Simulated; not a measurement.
**A computed series for PbF2: response to strain**

Take PbF2 in the fluorite structure (space group Fm-3m, No. 225; a = 6.001 Å) as the base. Axes: x, y, z lie along the cube axes.

Strains are applied to the cell and any free atomic positions relax.

Calculations: PBE (PAW, spin-orbit coupling left out).

Notes on the quantities. pressure: mean of the normal stresses, compression positive; energy relative to the base: free energy F.

```json
[
 {"case": "base", "band gap": "4.42 eV", "pressure": "0.0 kbar", "energy relative to the base": "0 meV/atom", "shortest interatomic distance": "2.598 Å", "smallest direct gap": "4.56 eV"},
 {"case": "uniaxial strain ε_zz = −3.00 %", "band gap": "4.30 eV", "pressure": "21.5 kbar", "energy relative to the base": "+5.4 meV/atom", "shortest interatomic distance": "2.573 Å", "smallest direct gap": "4.53 eV"},
 {"case": "uniaxial strain ε_zz = −2.00 %", "band gap": "4.34 eV", "pressure": "14.0 kbar", "energy relative to the base": "+2.3 meV/atom", "shortest interatomic distance": "2.581 Å", "smallest direct gap": "4.55 eV"},
 {"case": "uniaxial strain ε_zz = −1.50 %", "band gap": "4.36 eV", "pressure": "10.4 kbar", "energy relative to the base": "+1.3 meV/atom", "shortest interatomic distance": "2.585 Å", "smallest direct gap": "4.55 eV"},
 {"case": "uniaxial strain ε_zz = −1.00 %", "band gap": "4.38 eV", "pressure": "6.8 kbar", "energy relative to the base": "+0.6 meV/atom", "shortest interatomic distance": "2.590 Å", "smallest direct gap": "4.56 eV"},
 {"case": "uniaxial strain ε_zz = −0.50 %", "band gap": "4.40 eV", "pressure": "3.4 kbar", "energy relative to the base": "+0.1 meV/atom", "shortest interatomic distance": "2.594 Å", "smallest direct gap": "4.56 eV"},
 {"case": "uniaxial strain ε_zz = +0.50 %", "band gap": "4.41 eV", "pressure": "-3.3 kbar", "energy relative to the base": "+0.1 meV/atom", "shortest interatomic distance": "2.603 Å", "smallest direct gap": "4.56 eV"},
 {"case": "uniaxial strain ε_zz = +2.00 %", "band gap": "4.38 eV", "pressure": "-12.7 kbar", "energy relative to the base": "+2.2 meV/atom", "shortest interatomic distance": "2.616 Å", "smallest direct gap": "4.53 eV"},
 {"case": "uniaxial strain ε_zz = +2.50 %", "band gap": "4.36 eV", "pressure": "-15.6 kbar", "energy relative to the base": "+3.5 meV/atom", "shortest interatomic distance": "2.620 Å", "smallest direct gap": "4.53 eV"},
 {"case": "uniaxial strain ε_zz = +3.00 %", "band gap": "4.35 eV", "pressure": "-18.5 kbar", "energy relative to the base": "+5.0 meV/atom", "shortest interatomic distance": "2.625 Å", "smallest direct gap": "4.52 eV"}
]
```

Spin-orbit coupling, missing from the scalar runs, can matter with Pb. Stability against distortions was not tested.
